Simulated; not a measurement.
# OsSb2: x(Si) = 0.25, 12 atoms, C2/m

Take OsSb₂ (space group Pnnm, No. 58; a = 5.955 Å, b = 6.688 Å, c = 3.205 Å) as the base.

The other end (x = 1) is SiSb₂ (space group Pnnm, No. 58; a hypothetical phase, not in the database extracts checked): 24.90 Å³/atom, gap zero; this end may not be an ambient phase.

It is then changed as follows: Si replaces 25.0 % of the Os, ordered in a cell of 12 atoms (starting symmetry C2/m) and fully relaxed.

Level of theory: DFT with PBEsol, PAW potentials and a 420 eV plane-wave cutoff, no spin-orbit coupling. k-mesh 8×8×8 (Γ-centred); smearing 0.05 eV (Fermi–Dirac), for the changed cell.

The volume per atom goes up by 0.83 Å³, from 21.27 Å³ to 22.10 Å³ and the density falls by 1.44 g/cm³, from 11.29 g/cm³ to 9.85 g/cm³. The band gap changes from 0.33 eV to zero and the mixing energy is +0.13 eV/atom (to 0.01 eV only: unlike meshes or grids) (against an end that may be hypothetical). The deviation of the volume from the linear (Vegard-type) interpolation comes out as -0.3 %.

These are small ordered cells, not random alloys; other orderings at the same x differ. With Os and Sb present, leaving out spin-orbit coupling can change the band edges. Whether these cells are dynamically stable was not tested. All final runs are without spin polarisation. SiSb2 changed shape or symmetry markedly on relaxing and may have left the parent's structure type. Os3SiSb8 has a high density of states at the Fermi level and may be magnetic at this level.
